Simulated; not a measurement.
Start from CuI in the wurtzite structure (space group P6_3mc, No. 186; a = 4.1870 Å, c = 6.8978 Å).

Calculations: unnamed code, PBEsol, PAW, cutoff 420 eV, no spin-orbit coupling.

One change was made to it. Results:

| quantity | base | after |
|---|---|---|
| electron mass | 0.13 mₑ along c, 0.15 mₑ across (at Γ) | 0.13 to 0.16 mₑ, depending on direction (at Γ) |
| band gap | 1.22 eV | 1.57 eV |
| gap character | direct at Γ | direct at Γ |
| c/a ratio | 1.647 | 1.662 |
| lattice parameter a | 4.187 Å | 4.019 Å |

Question: Name the change that was made.
(A) pressure 0.7 GPa
(B) pressure 7.5 GPa
(C) pressure −2 GPa
(D) pressure 3 GPa
(E) pressure 0.3 GPa

Answer: B, pressure 7.5 GPa. For comparison, the band gap in the other runs: pressure −2 GPa gives 1.09 eV; pressure 0.3 GPa gives 1.24 eV; pressure 3 GPa gives 1.38 eV; pressure 0.7 GPa gives 1.26 eV.

Spin-orbit coupling, missing from the scalar runs, can matter with I. Load acts through the strain it causes; cell and atoms are relaxed under it. Masses are band curvatures over ±0.01 Å⁻¹ around the edge. Stability against distortions was not tested. Tetrahedral semiconductors of this kind turn to denser phases somewhere between about 1 and 50 GPa; those were not computed, so compressed cells here can lie past the real transition. All final runs are without spin polarisation. This is not the structure that CuI has at room temperature and ambient pressure.
